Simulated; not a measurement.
The reference is Na$_{2}$S in the anti-fluorite structure (space group Fm-3m, No. 225).

```
CELL_PARAMETERS angstrom
      0.00000     3.25070     3.25070
      3.25070     0.00000     3.25070
      3.25070     3.25070     0.00000
ATOMIC_POSITIONS crystal
  Na 0.25000 0.25000 0.25000
  Na 0.75000 0.75000 0.75000
  S  0.00000 0.00000 0.00000
```

Cartesian axes are those of the cell as printed.

Calculations: DFT with PBEsol, PAW potentials and a 420 eV plane-wave cutoff, scalar-relativistic without spin-orbit coupling.

Strains are applied to the cell and any free atomic positions relax.

One change was made to it. Results:

The valence-band top at Γ (three highest levels, from the VBM) goes from 0.00, 0.00, 0.00 eV to 0.00, 0.00, -0.04 eV; the band gap drops by 0.08 eV (2.43 eV → 2.35 eV).

Task: Which of these changes matches the shifts?
A. uniaxial strain ε_zz = −2.50 %
B. uniaxial strain ε_zz = +0.50 %
C. uniaxial strain ε_zz = −1.50 %
D. uniaxial strain ε_zz = +2.00 %
E. uniaxial strain ε_zz = −3.00 %

Result: D, uniaxial strain ε_zz = +2.00 %. For comparison, the band gap in the other runs: uniaxial strain ε_zz = +0.50 % gives 2.41 eV; uniaxial strain ε_zz = −3.00 % gives 2.49 eV; uniaxial strain ε_zz = −2.50 % gives 2.48 eV; uniaxial strain ε_zz = −1.50 % gives 2.46 eV.

Whether these cells are dynamically stable was not tested.
